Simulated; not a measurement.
Calculation: PBE with D3(BJ) dispersion (plane waves to 420 eV, PAW).

Host crystal: alpha quartz, with a band gap (PBE, scalar-relativistic without spin-orbit coupling).

Electrostatic potential energy of an electron, averaged over planes parallel to the surface, in eV from the highest filled level, for HF on the (0001) surface of alpha quartz (every outer O closed by H; a constructed slab, bottom: O), one in a cell of 22 Å², started at the site 'top H':

| z (Å) | V (eV) |
|---|---|
| 6.21 | 7.93 |
| 6.50 | 7.93 |
| 6.78 | 7.93 |
| 7.06 | 7.93 |
| 7.34 | 7.93 |
| 7.62 | 7.93 |
| 7.91 | 7.93 |
| 8.19 | 7.93 |
| 8.47 | 7.92 |
| 8.75 | 7.90 |
| 9.04 | 7.87 |
| 9.32 | 7.76 |
| 9.60 | 7.48 |
| 9.88 | 6.69 |
| 10.17 | 3.81 |
| 10.45 | -0.83 |
| 10.73 | -2.84 |
| 11.01 | -1.64 |
| 11.30 | -0.34 |
| 11.58 | -0.49 |
| 11.86 | -0.94 |
| 12.14 | -0.22 |
| 12.43 | 0.20 |
| 12.71 | 0.11 |
| 12.99 | -0.63 |
| 13.27 | -0.71 |
| 13.56 | -0.06 |
| 13.84 | -0.34 |
| 14.12 | -0.89 |
| 14.40 | -1.03 |
| 14.69 | -0.67 |
| 14.97 | -0.18 |
| 15.25 | -0.15 |
| 15.53 | -0.65 |
| 15.81 | -0.43 |
| 16.10 | -0.38 |
| 16.38 | -0.45 |
| 16.66 | -0.62 |
| 16.94 | -0.39 |
| 17.23 | -0.33 |
| 17.51 | -0.40 |
| 17.79 | -0.62 |
| 18.07 | -0.58 |
| 18.36 | -0.31 |
| 18.64 | -0.25 |
| 18.92 | 0.25 |
| 19.20 | 0.29 |
| 19.49 | -0.92 |
| 19.77 | -1.43 |
| 20.05 | 0.56 |
| 20.33 | 3.11 |
| 20.62 | 4.95 |
| 20.90 | 5.19 |
| 21.18 | 4.90 |
| 21.46 | 5.14 |
| 21.75 | 6.05 |
| 22.03 | 7.71 |
| 22.31 | 8.80 |
| 22.59 | 8.99 |
| 22.87 | 9.06 |
| 23.16 | 9.08 |
| 23.44 | 9.09 |
| 23.72 | 9.09 |
| 24.00 | 9.09 |
| 24.29 | 9.09 |
| 24.57 | 9.09 |
| 24.85 | 9.09 |
| 25.13 | 9.09 |
| 25.42 | 9.09 |
| 25.70 | 9.09 |
| 25.98 | 9.09 |

Set-up: 23 atoms, 9.4 Å thick at the start with caps and adatoms under the adsorbate (thin: gaps and levels are the slab's own); mesh 5x5x1; 0.01 eV smearing; dipole correction on; 10 atoms held, the rest relaxed; no symmetry held; no spin, no spin-orbit, no U. At the end no host atom lies within bonding distance. In D3-corrected PBE it is, or lies within 0.03 eV of, the lowest of the starts that converged.

### Question
The surface cell has an area of 21.83 Å². What dipole along the normal does the step between the two vacuum levels imply?

### Answer
the top vacuum level lies 1.16 eV above the bottom one; p = −ε₀ A ΔV (ε₀ = 0.005526 e/(V·Å)) gives -0.14 e·Å a cell.
